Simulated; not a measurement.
Given:

```xyz
2
Lattice="0.0000 3.1553 3.1553 3.1553 0.0000 3.1553 3.1553 3.1553 0.0000" Properties=species:S:1:pos:R:3 pbc="T T T"
Hg     0.0000     0.0000     0.0000
Te     1.5777     1.5777     1.5777
```

The numbers are results of PBEsol, rigid bands (plane waves, PAW, scalar-relativistic), not measurements. Condition of this run: hydrostatic pressure 5 GPa (the target of the relaxation). How the cell was made: cell and atoms relaxed with PBEsol, then loaded as said. The zincblende structure is kept under load, though real HgTe takes the cinnabar structure at this pressure.

Is this a good metal at this level?

No. No gap is resolved, and few carriers conduct, as in a semimetal or a zero-gap semiconductor. N(E_F) = 0.0071 states/eV a cell at 300 K and the Drude plasma energy along the best axis is 0.197 eV, against 9 to 13 eV for Cu, Ag and Al at such levels.

Spin-orbit coupling is left out. It splits the p-like levels at Γ, but as long as the band order stays inverted, cubic symmetry keeps the valence and conduction bands touching there.
